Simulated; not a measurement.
Consider the energy of one form of ZrGeO3 over another. The value is E(A) − E(B), in meV per atom.

A: ZrGeO3 (Pnma), 20 atoms in the cell, strained in plane: a, b and their angle held; this is a structure built by hand that this text hasn't matched to a measured one, k-point mesh 6×6×4 on the run's own vectors.
```
ZrGeO3
1.0
    5.92852     0.00000    -0.00006
    0.00000     5.92852     0.00005
   -0.00008     0.00007     8.07760
Ge Zr O
4 4 12
Cartesian
  2.28981   3.29144   6.08065
  3.65730   2.64908   2.04176
  6.62273   0.32684   2.04167
 -0.67271   5.61305   6.08067
  2.97483   0.00524   4.06163
  0.00970   2.96911   4.06070
  0.00967   2.96915   0.02277
  2.97468   0.00532   0.02157
  3.32877   0.34860   6.08044
  2.62075   5.59456   2.04175
 -0.34506   3.31222   2.04172
  6.29267   2.62949   6.08051
  4.62957   4.60266   7.64133
  1.31855   1.33787   0.48017
  4.28314   1.63862   0.48036
  1.66508   4.30263   7.64198
  1.66520   4.30263   4.51890
  4.28321   1.63850   3.60302
  1.31859   1.33781   3.60321
  4.62952   4.60252   4.51953
```

B: ZrGeO3 (Amm2), 5 atoms in the cell, strained in plane: a, b and their angle held; this is a structure built by hand that this text hasn't matched to a measured one, k-point mesh 8×8×8 on the run's own vectors.
```xyz
5
Lattice="4.1921 0.0000 0.0000 0.0000 4.1921 0.0000 0.0000 0.0000 4.0092" Properties=species:S:1:pos:R:3 pbc="T T T"
Ge     0.4598     0.4598     0.0000
Zr     2.1514     2.1514     2.0046
O      1.7713     1.7713     0.0000
O      1.8024     4.1115     2.0046
O      4.1115     1.8024     2.0046
```

Computed with an electronic-structure code (plane waves, PAW), the program's default PAW set, cutoff 420 eV, 500 eV for r2SCAN. The structures are at rest with r2SCAN, within the held lattices; other levels are single points on them. HSE06 runs on coarser k-point meshes, mended by the r2SCAN difference between the two meshes. Neutral cells; Fermi-Dirac smearing of at most 0.05 eV in the solids, energies taken to zero width. The lattices are those relaxed with r2SCAN or held as stated, so at other levels the solids can be strained, which adds to the spread. Larger cells are relaxed on a coarser mesh till forces fall under 0.03 eV/Å, which some starts already meet. A dispersion term (D3(BJ), or D4 for r2SCAN) was computed beside these levels and is taken off wherever the name lacks it. The PAW files were made for PBE and serve at the other functionals too. Space groups of crystals are read within 0.01 Å. Nuclei at rest; no vibrational terms. No structure search was made; lower ones may exist. No phonons were computed, so the higher form may be unstable once its symmetry is let go.

Question: Estimate the value that HSE06 returns for this input.

Answer: -72 meV/atom for A less B, so ZrGeO3 (Pnma) (A) lies lower.

Question: What do the other levels give, and how wide is the spread?

Answer: 
```json
[
 {"Functional": "r2SCAN", "value (meV/atom)": "-76", "less HSE06": "-4"}
]
```

The levels shown span only 4 meV/atom, too little to tell them apart.

The program is a code for electronic structure.
